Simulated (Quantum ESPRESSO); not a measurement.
# Relaxation of cell and atoms of BaZrO3 (Pm-3m, 5 atoms in the cell) at several settings

```
BaZrO3
1.0
    4.22250     0.00000     0.00000
    0.00000     4.22250     0.00000
    0.00000     0.00000     4.22250
Ba Zr O
1 1 3
Direct
  0.00000   0.00000   0.00000
  0.50000   0.50000   0.50000
  0.50000   0.00000   0.50000
  0.00000   0.50000   0.50000
  0.50000   0.50000   0.00000
```

Base: PBEsol, GBRV 1.5 ultrasoft (PBESOL) pseudopotentials run with Quantum ESPRESSO 7.5. Its settings: ecutwfc = 40 Ry; ecutrho = 320 Ry; occupations = fixed; potentials = {Ba: ba_pbesol_v1.uspp.F.UPF, Zr: zr_pbesol_v1.uspp.F.UPF, O: o_pbesol_v1.2.uspp.F.UPF}; K_POINTS = automatic 8 8 8 1 1 1; nbnd = 26; conv_thr = 1e-10 Ry. Starting volume 15.06 Å³ per atom.

Each line gives the change from the base single point and the result:

- calculation: scf → vc-relax; tprnfor: true → default; tstress: true → default; ecutwfc: 40 Ry → 24 Ry; ecutrho: 320 Ry → 192 Ry: pressure -13.80 GPa; final cell a = 4.0489 Å, b = 4.0489 Å, c = 4.0489 Å, α = 90.00°, β = 90.00°, γ = 90.00°; final volume per atom 13.27 Å³; relaxation steps 4; free energy against the base single point 653.9 meV/atom. This cutoff is far too low for a cell relaxation: the stress of the incomplete basis shrinks the cell falsely, the pressure left over comes from resetting the plane waves for the final cell, and the energy difference mostly reflects the change of cutoff, not the relaxation.
- calculation: scf → vc-relax; tprnfor: true → default; tstress: true → default; pseudopotentials: {Ba: ba_pbesol_v1.uspp.F.UPF, Zr: zr_pbesol_v1.uspp.F.UPF, O: o_pbesol_v1.2.uspp.F.UPF} → {Ba: ba_pbe_v1.uspp.F.UPF, Zr: zr_pbe_v1.uspp.F.UPF, O: o_pbe_v1.2.uspp.F.UPF} [DFT, PBE, plane waves, GBRV 1.5 ultrasoft (PBE) pseudopotentials]: pressure 0.01 GPa; final cell a = b = c = 4.231 Å, α = β = γ = 90.00°; final volume per atom 15.15 Å³; relaxation steps 2.
- calculation: scf → vc-relax; tprnfor: true → default; tstress: true → default: pressure 0.02 GPa; final cell a = b = c = 4.1849 Å, α = β = γ = 90.00°; final volume per atom 14.66 Å³; relaxation steps 2; free energy against the base single point -5.0 meV/atom.

The starting cell comes from a database of computed structures (which also holds hypothetical and non-ambient phases and stackings), without a prior relaxation at this level. Its lattice was rescaled by a random factor within 2.5 % of one.
